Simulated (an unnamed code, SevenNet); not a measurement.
**MgCO3 (R-3c, No. 167): lattice parameter a by level of theory**

No measured value is used here.

```json
[
 {"level (code)": "SevenNet-0 (SevenNet)", "value (Å)": "4.688"},
 {"level (code)": "LDA (unnamed code)", "value (Å)": "?"},
 {"level (code)": "PBE (unnamed code)", "value (Å)": "4.687"},
 {"level (code)": "PBE-D3(BJ) (unnamed code)", "value (Å)": "4.662"},
 {"level (code)": "PBE-D4 (unnamed code)", "value (Å)": "4.663"},
 {"level (code)": "rVV10 (unnamed code)", "value (Å)": "?"},
 {"level (code)": "HSE06 (unnamed code)", "value (Å)": "4.634"},
 {"level (code)": "PBE0 (unnamed code)", "value (Å)": "4.633"}
]
```

Task: What belongs in the gaps?

Result: 
- LDA (unnamed code), value (Å): 4.598
- rVV10 (unnamed code), value (Å): 4.678

Cutoffs and k meshes differ between the levels. The unnamed code's density-functional and Hartree–Fock values are scalar-relativistic unless marked +SOC, with PAW data made under PBE.

Machine-learned potentials (SevenNet-0) are trained on DFT data, which may include these solids.
